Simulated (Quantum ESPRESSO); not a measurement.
A self-consistent single point of BeO (P6_3mc, 8 atoms in the cell) with Quantum ESPRESSO.

Method of the run: LDA (PZ), GBRV 1.5 ultrasoft (LDA) pseudopotentials (plane waves; Quantum ESPRESSO).

```yaml
crystal:
  lattice:
    - [2.71731, 0.00000, 0.00000]
    - [-1.35866, 2.35326, 0.00000]
    - [0.00000, 0.00000, 8.89578]
  atoms:
    - { symbol: Be, position: [0.00000, 0.00000, 0.00000] }
    - { symbol: Be, position: [0.00000, 0.00000, 0.50000] }
    - { symbol: Be, position: [0.66667, 0.33333, 0.75018] }
    - { symbol: Be, position: [0.33333, 0.66667, 0.25018] }
    - { symbol: O, position: [0.00000, 0.00000, 0.81216] }
    - { symbol: O, position: [0.00000, 0.00000, 0.31216] }
    - { symbol: O, position: [0.66667, 0.33333, 0.56329] }
    - { symbol: O, position: [0.33333, 0.66667, 0.06329] }
```

Reference input (self-consistent single point, DFT, PBE, plane waves, GBRV 1.5 ultrasoft (PBE) pseudopotentials): ecutwfc = 40 Ry; ecutrho = 200 Ry; occupations = smearing; smearing = gaussian; degauss = 0.0147 Ry; potentials = {Be: be_pbe_v1.4.uspp.F.UPF, O: o_pbe_v1.2.uspp.F.UPF}; K_POINTS = automatic 14 14 4 0 0 0; conv_thr = 1e-08 Ry. This run's input differs from it in these lines:

```diff
@@ -22,4 +22,4 @@
 ATOMIC_SPECIES
-Be     9.0122  be_pbe_v1.4.uspp.F.UPF
-O     15.9990  o_pbe_v1.2.uspp.F.UPF
+Be     9.0122  be_lda_v1.4.uspp.F.UPF
+O     15.9990  o_lda_v1.2.uspp.F.UPF
 CELL_PARAMETERS angstrom
```

Output (repeated stretches shortened):

```
     Self-consistent Calculation

     iteration #  1     ecut=    40.00 Ry     beta= 0.70

     total energy              =    -241.78624323 Ry
     estimated scf accuracy    <       1.07655445 Ry

     iteration #  2     ecut=    40.00 Ry     beta= 0.70

     total energy              =    -242.10986913 Ry
     estimated scf accuracy    <       0.71524740 Ry

     iteration #  3     ecut=    40.00 Ry     beta= 0.70

     total energy              =    -242.22559602 Ry
     estimated scf accuracy    <       0.00722299 Ry

   [... 8 blocks of this kind left out ...]

     iteration # 12     ecut=    40.00 Ry     beta= 0.70

     total energy              =    -242.22877828 Ry
     estimated scf accuracy    <       0.00000009 Ry

     iteration # 13     ecut=    40.00 Ry     beta= 0.70
     End of self-consistent calculation

     the Fermi energy is     9.1635 ev

!    total energy              =    -242.22877830 Ry
     estimated scf accuracy    <          1.9E-09 Ry
     smearing contrib. (-TS)   =      -0.00000000 Ry
     internal energy E=F+TS    =    -242.22877830 Ry

     convergence has been achieved in  13 iterations

     Forces acting on atoms (cartesian axes, Ry/au):

     atom    1 type  1   force =     0.00000000    0.00000000    0.00599556
     atom    2 type  1   force =     0.00000000   -0.00000000    0.00599556
     atom    3 type  1   force =     0.00000000    0.00000000   -0.00184323
     atom    4 type  1   force =     0.00000000    0.00000000   -0.00184323
     atom    5 type  2   force =    -0.00000000   -0.00000000    0.00413186
   [... lines left out ...]

     Total force =     0.015814     Total SCF correction =     0.000012

          total   stress  (Ry/bohr**3)                   (kbar)     P=     -133.84
  -0.00087376   0.00000000   0.00000000         -128.53        0.00        0.00
   0.00000000  -0.00087376   0.00000000            0.00     -128.53        0.00
   0.00000000   0.00000000  -0.00098200            0.00        0.00     -144.46

   JOB DONE.
```

The run converged in 13 iterations. Against the reference run the pressure goes from -2.61 to -13.38 GPa, the largest force hardly changes (0.216 to 0.213 eV/Å) and the gap on the mesh goes from 7.295 to 7.225 eV.

The starting cell was generated: these elements placed on a structure prototype, without a prior relaxation; it need not be a known phase or ordering of this composition. Its lattice was rescaled by a random factor within 2.5 % of one. With a pressure of about -13 GPa the cell is away from its equilibrium volume at this level.

Cost on one core of a shared machine: roughly 40 s.
